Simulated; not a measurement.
## BeSe: response to strain

The reference is BeSe in the zinc blende structure (space group F-43m, No. 216; a = 5.162 Å). Axes: x, y, z lie along the cube axes.

Strains are applied to the cell and any free atomic positions relax.

All numbers come from r2SCAN (plane waves to 500 eV, PAW, no spin-orbit coupling).

Candidates:
(a) tensor shear ε_yz = +1.03 %
(b) isotropic strain −1.56 %
(c) uniaxial strain ε_zz = −0.55 %

For the base:

- Smallest direct gap = 5.04 eV

Order them by smallest direct gap, lowest first.

(a) tensor shear ε_yz = +1.03 % (4.90 eV), (c) uniaxial strain ε_zz = −0.55 % (5.06 eV), (b) isotropic strain −1.56 % (5.42 eV)

Stability against distortions was not tested.

The program is a quantum-chemistry and plane-wave code.
